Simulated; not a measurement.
Base system: a 12-atom supercell of Pd in the fcc (Cu type) structure (space group Fm-3m, No. 225; a = 3.943 Å) at its relaxed geometry.

All numbers come from PBE, no SOC.

For the base:

* **Pressure**: 0.1 GPa

Now apply this change: a neutral Pd interstitial (started 1.71 Å from the nearest host atom), atoms relaxed at fixed cell, starting from a slightly rattled geometry.

### Question
Predict the new final site of the added atom.

### Answer
The final site of the added atom is 12 Pd at 2.27–3.51 Å.

### Question
How does this affect the pressure?

### Answer
The pressure goes up by 33.1 GPa to 33.2 GPa.

The cell is small, so the values are those of an ordered compound at a high defect concentration; dilute-limit values will differ. The final runs are not spin-polarised. The defect cell is not spin-polarised.
